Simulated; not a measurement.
Structure of amorphous Ta$_{24}$B$_{8}$O$_{16}$ (periodic cell): The frame is taken from the quench, at a set temperature of 300 K (mean kinetic temperature of the stretch 331 K), run with the CHGNet potential and a short-range wall. O atoms were pushed apart under 1.9 Å during the dynamics, to hinder bonds among them. The volume is set by the preparation, not predicted. It is a model cell: composition and starting density were chosen by hand, and all elements were melted together. Formal charges leave 112 electrons over. Levels lie close to the Fermi energy in this frame, and no moments were tried. The stretch lasted under a few ps.

```
Ta3BO2
1.0
    8.33910     0.00000     0.00000
    0.00000     8.33910     0.00000
    0.00000     0.00000     8.33910
Ta B O
24 8 16
Direct
  0.38917   0.22249   0.60354
  0.81896   0.92414   0.13201
  0.72338   0.63705   0.29433
  0.34729   0.50957   0.27562
  0.28717   0.34322   0.95867
  0.05410   0.57405   0.08152
  0.77352   0.09134   0.81441
  0.71020   0.23595   0.44318
  0.41179   0.19725   0.23006
  0.06427   0.86018   0.38477
  0.60001   0.39662   0.03481
  0.08227   0.19940   0.77494
  0.78737   0.46575   0.68230
  0.31981   0.72297   0.95170
  0.90928   0.24467   0.11603
  0.48818   0.87941   0.22164
  0.61219   0.78461   0.81445
  0.15614   0.02916   0.11748
  0.41398   0.04291   0.88735
  0.36393   0.85091   0.58922
  0.20037   0.53321   0.71652
  0.73848   0.89396   0.50133
  0.09323   0.24551   0.41760
  0.03664   0.85427   0.76050
  0.17813   0.03342   0.58723
  0.96358   0.05344   0.56137
  0.52469   0.04649   0.43500
  0.90833   0.06922   0.33828
  0.29164   0.03049   0.39753
  0.15402   0.33268   0.18943
  0.57135   0.02847   0.64359
  0.62672   0.11728   0.06619
  0.97843   0.59927   0.81818
  0.75171   0.65165   0.53542
  0.28886   0.45063   0.50216
  0.86286   0.32272   0.86321
  0.83010   0.84295   0.89062
  0.50679   0.63504   0.10817
  0.58054   0.37759   0.59910
  0.00851   0.43433   0.58204
  0.81956   0.48894   0.11668
  0.96245   0.63652   0.31522
  0.15542   0.69926   0.55724
  0.42657   0.64771   0.71174
  0.22023   0.70740   0.21211
  0.45679   0.69837   0.40904
  0.59064   0.42561   0.30703
  0.67439   0.54215   0.86652
```

These are PBE, scalar-relativistic without spin-orbit coupling (plane waves to 420 eV, PAW) values and carry that method's errors. Sampling: one k-point at (1/4, 1/4, 1/4); Fermi-Dirac width 0.1 eV; no spin polarisation. One k-point is coarse where levels lie close to the Fermi energy, as here: forces can move by some tenths of an eV/Å on a denser mesh.

Question: What static pressure (without the ions' kinetic part) does the frame have on this sampling and cutoff?

Answer: 11.69 GPa

Question: List the forces that the calculation returns.

Answer: 
```tsv
atom	Fx	Fy	Fz
Ta1	-0.06	1.86	-0.45
Ta2	-0.56	-0.28	-0.94
Ta3	1.01	-1.63	-0.36
Ta4	0.02	1.07	1.45
Ta5	-0.36	-0.57	-0.57
Ta6	-1.03	0.70	0.15
Ta7	-0.91	0.04	-0.26
Ta8	0.48	-0.92	-0.25
Ta9	1.12	-0.05	0.45
Ta10	1.29	-2.10	0.61
Ta11	-0.49	-0.26	0.36
Ta12	-1.19	0.90	0.86
Ta13	1.23	-0.65	-1.26
Ta14	0.70	0.15	0.11
Ta15	-1.26	0.38	-0.66
Ta16	-0.30	-0.09	0.60
Ta17	-0.86	-0.55	-1.33
Ta18	-0.36	0.47	-0.34
Ta19	1.32	0.61	0.36
Ta20	0.94	-1.94	-0.32
Ta21	-0.80	-0.35	-0.97
Ta22	1.22	0.18	-0.37
Ta23	1.28	2.03	2.00
Ta24	1.64	-1.51	0.11
B25	-1.46	0.94	-0.54
B26	-1.22	-0.25	0.17
B27	-1.63	-0.33	0.49
B28	-0.65	0.38	0.68
B29	-0.58	0.33	-0.35
B30	0.65	0.38	-1.19
B31	-0.39	0.12	1.10
B32	0.56	-0.04	0.16
O33	0.33	0.49	-0.01
O34	-0.21	-0.20	0.82
O35	0.37	-1.60	-0.37
O36	0.87	-1.74	0.34
O37	-0.01	1.40	1.11
O38	0.66	-0.39	1.20
O39	0.65	0.79	0.59
O40	-0.12	-2.48	0.02
O41	0.25	0.13	-0.12
O42	-0.30	0.29	-0.41
O43	-0.91	2.74	-0.29
O44	0.04	0.41	1.99
O45	0.05	0.24	-1.20
O46	1.09	0.61	-1.26
O47	-0.77	-1.25	-1.42
O48	-1.32	1.51	-0.49
```
(forces in eV/Å)
